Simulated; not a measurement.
```yaml
crystal:
  lattice:
    - [3.78105, 0.00000, 0.00000]
    - [0.00000, 3.78105, 0.00000]
    - [0.00000, 0.00000, 31.86725]
  atoms:
    - { symbol: Sr, position: [0.00000, 0.00000, 0.00055] }
    - { symbol: O, position: [0.50000, 0.50000, 0.99971] }
    - { symbol: Ti, position: [0.50000, 0.50000, 0.06327] }
    - { symbol: O, position: [0.50000, 0.00000, 0.06321] }
    - { symbol: O, position: [0.00000, 0.50000, 0.06321] }
    - { symbol: Sr, position: [0.00000, 0.00000, 0.12687] }
    - { symbol: O, position: [0.50000, 0.50000, 0.12675] }
    - { symbol: Ti, position: [0.50000, 0.50000, 0.19023] }
    - { symbol: O, position: [0.50000, 0.00000, 0.19023] }
    - { symbol: O, position: [0.00000, 0.50000, 0.19023] }
    - { symbol: Sr, position: [0.00000, 0.00000, 0.25373] }
    - { symbol: O, position: [0.50000, 0.50000, 0.25373] }
    - { symbol: Ti, position: [0.50000, 0.50000, 0.31724] }
    - { symbol: O, position: [0.50000, 0.00000, 0.31724] }
    - { symbol: O, position: [0.00000, 0.50000, 0.31724] }
    - { symbol: Sr, position: [0.00000, 0.00000, 0.38060] }
    - { symbol: O, position: [0.50000, 0.50000, 0.38072] }
    - { symbol: Ti, position: [0.50000, 0.50000, 0.44420] }
    - { symbol: O, position: [0.50000, 0.00000, 0.44426] }
    - { symbol: O, position: [0.00000, 0.50000, 0.44426] }
    - { symbol: Sr, position: [0.00000, 0.00000, 0.50692] }
    - { symbol: O, position: [0.50000, 0.50000, 0.50776] }
    - { symbol: V, position: [0.50000, 0.50000, 0.56976] }
    - { symbol: O, position: [0.50000, 0.00000, 0.56956] }
    - { symbol: O, position: [0.00000, 0.50000, 0.56956] }
    - { symbol: Sr, position: [0.00000, 0.00000, 0.63071] }
    - { symbol: O, position: [0.50000, 0.50000, 0.63099] }
    - { symbol: V, position: [0.50000, 0.50000, 0.69187] }
    - { symbol: O, position: [0.50000, 0.00000, 0.69212] }
    - { symbol: O, position: [0.00000, 0.50000, 0.69212] }
    - { symbol: Sr, position: [0.00000, 0.00000, 0.75373] }
    - { symbol: O, position: [0.50000, 0.50000, 0.75373] }
    - { symbol: V, position: [0.50000, 0.50000, 0.81560] }
    - { symbol: O, position: [0.50000, 0.00000, 0.81535] }
    - { symbol: O, position: [0.00000, 0.50000, 0.81535] }
    - { symbol: Sr, position: [0.00000, 0.00000, 0.87676] }
    - { symbol: O, position: [0.50000, 0.50000, 0.87648] }
    - { symbol: V, position: [0.50000, 0.50000, 0.93771] }
    - { symbol: O, position: [0.50000, 0.00000, 0.93791] }
    - { symbol: O, position: [0.00000, 0.50000, 0.93791] }
```

Computed with PBE (plane waves to 420 eV, PAW). Scalar-relativistic, without spin–orbit coupling; the runs are not spin-polarised. Its k-point mesh 10×10×1, Fermi–Dirac width 0.05 eV.

This cell holds two materials in layers. Name them, and give its main results.

A (001) superlattice of 4 unit cells of SrTiO3 and 4 of SrVO3 (both in the cubic perovskite type), in-plane lattice that of SrVO3 strained by -2 %; the cell holds Sr8O24Ti4V4 (untilted and non-polar, as the cell's symmetry holds it, where a distortion can lie lower).
| Property | Value |
|---|---|
| strain of bulk SrTiO3 held on this lattice, in plane and along the normal (also kept untilted and non-polar; a polar distortion would lengthen the normal) | -3.95 %, then +2.82 % |
| strain of bulk SrVO3 held on this lattice, in plane and along the normal | -2.00 %, then +1.59 % |
| net slope of the mean potential energy across either layer | zero, as a mirror plane runs through the middle of each |
